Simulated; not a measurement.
We look at the energy of one form of KCrFe(CN)6 over another. The value is E(A) − E(B), in meV per atom.

A: KCrFe(CN)6 (F-43m), 15 atoms in the cell; this is a structure built by hand that this text hasn't matched to a measured one; spin state with PBE: net moment 3.0 μB a cell, k-point mesh 6×6×6 on the run's own vectors.
```yaml
crystal:
  lattice:
    - [0.00000, 5.04158, 5.04158]
    - [5.04158, 0.00000, 5.04158]
    - [5.04158, 5.04158, 0.00000]
  atoms:
    - { symbol: Fe, position: [0.00000, 0.00000, 0.00000] }
    - { symbol: Cr, position: [0.50000, 0.50000, 0.50000] }
    - { symbol: K, position: [0.75000, 0.75000, 0.75000] }
    - { symbol: C, position: [0.18619, 0.81381, 0.18619] }
    - { symbol: N, position: [0.30265, 0.69735, 0.30265] }
    - { symbol: C, position: [0.81381, 0.18619, 0.81381] }
    - { symbol: N, position: [0.69735, 0.30265, 0.69735] }
    - { symbol: C, position: [0.81381, 0.18619, 0.18619] }
    - { symbol: N, position: [0.69735, 0.30265, 0.30265] }
    - { symbol: C, position: [0.18619, 0.81381, 0.81381] }
    - { symbol: N, position: [0.30265, 0.69735, 0.69735] }
    - { symbol: C, position: [0.81381, 0.81381, 0.18619] }
    - { symbol: N, position: [0.69735, 0.69735, 0.30265] }
    - { symbol: C, position: [0.18619, 0.18619, 0.81381] }
    - { symbol: N, position: [0.30265, 0.30265, 0.69735] }
```

B: KCrFe(CN)6 (F-43m), 15 atoms in the cell; this is a structure built by hand that this text hasn't matched to a measured one; spin state with PBE: net moment 3.0 μB a cell, k-point mesh 6×6×6 on the run's own vectors.
```
CELL_PARAMETERS angstrom
      0.00000     5.28724     5.28724
      5.28724     0.00000     5.28724
      5.28724     5.28724     0.00000
ATOMIC_POSITIONS crystal
  Fe 0.00000 0.00000 0.00000
  Cr 0.50000 0.50000 0.50000
  K  0.25000 0.25000 0.25000
  N  0.19822 0.80178 0.19822
  C  0.30909 0.69091 0.30909
  N  0.80178 0.19822 0.80178
  C  0.69091 0.30909 0.69091
  N  0.19822 0.19822 0.80178
  C  0.30909 0.30909 0.69091
  N  0.80178 0.80178 0.19822
  C  0.69091 0.69091 0.30909
  N  0.80178 0.19822 0.19822
  C  0.69091 0.30909 0.30909
  N  0.19822 0.80178 0.80178
  C  0.30909 0.69091 0.69091
```

All numbers come from an electronic-structure code, plane waves with PAW, the program's default PAW set, cutoff 420 eV, 500 eV for r2SCAN. The structures are at rest with PBE, B in a high-spin state of 7.0 μB a cell; r2SCAN is a single point on them. Neutral cells; Fermi-Dirac smearing of at most 0.05 eV in the solids, energies taken to zero width. The lattices are those relaxed with PBE, so at other levels the solids can be strained. A dispersion term (D3(BJ), or D4 for r2SCAN) was computed beside these levels and is taken off wherever the name lacks it. Nuclei at rest; no vibrational terms. Cells are local rest points, mostly with their start's symmetry. No Hubbard U is applied. No search over spin orders was made beyond those shown. With r2SCAN, B keeps the net moment of 7.0 μB in which it was relaxed, and is metallic or partly filled. The 3.0 μB given for B above is where a later PBE single point on that same cell ended, without relaxing it anew. Where moments are parallel, another order may lie lower. No phonons were computed, so the higher form may be unstable once its symmetry is let go.

Task: What is the computed value (r2SCAN)?

Result: -188 meV/atom for A less B, so KCrFe(CN)6 (F-43m) (A) lies lower.
